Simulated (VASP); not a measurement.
## TiN: stress against strain

TiN (rock salt, Fm-3m, 9.303 Å³/atom and stress up to 0.17 GPa in the relaxed cell, cube axes along x, y and z) under a strain ε along a cube axis (axis z), the other axes held. PBEsol in VASP (plane waves, PAW), 600 eV, 18×18×18 Γ-centred mesh, Methfessel-Paxton smearing 0.10 eV; ions are relaxed, or left where forces stay under 0.02 eV/Å, within the symmetry of each cell. Stress is positive for a compressed cell.

Here s stands for strain and y for stress zz.

```csv
strain (%),stress zz (GPa)
-3.00,?
-1.50,10.46
-1.00,6.72
-0.50,3.18
0.00,-0.17
0.50,-3.30
1.00,-6.22
1.50,-8.93
```

Fit y of the 7 rows that show it with a straight line. Means: s 0, y 0.249. About the means, the sum of products is -45.265 and the sum of squares of s is 7.0000; the slope is their ratio. Least squares gives y = 0.249 - 6.4664·s. Residuals (row less fit): 0.511, 0.005, -0.302, -0.419, -0.316, -0.003, 0.521; standard error 0.424 (degrees of freedom: 5). The slope gives the elastic constant C11 = about 650 GPa.

Q: What does the fit predict for y at s = -3.00, and how far is the calculated value from it?

A: y = 0.249 - 6.4664 × (-3.0) = 19.648 GPa. The calculation gives 23.01 GPa, 3.362 GPa above the prediction (10.5 % of the range of y in the table). The row lies outside the fitted rows, so this is an extrapolation. From the scatter of the fitted rows alone, a prediction at this place has a standard error of 0.661 GPa, so the miss is 5.1 times that.

A polynomial of degree 2 through the 12 other runs of the series gives 22.89 there, so most of the miss is curvature that the fit leaves out. In a metal these values are sensitive to mesh and smearing; energies are taken to zero smearing, stresses follow the free energy. The runs aren't spin-polarised. For TiN: the electron count is odd and the run is not spin-polarised, which forces a metal. Rows are the converged runs of the series near zero and its far end, less any whose ions stayed unrelaxed beside relaxed ones; series whose fitted rows scatter by over a few per cent of the range, as at a crossing or softening among them, aren't shown in this form. Most that stay on the fit to the last digits aren't either.
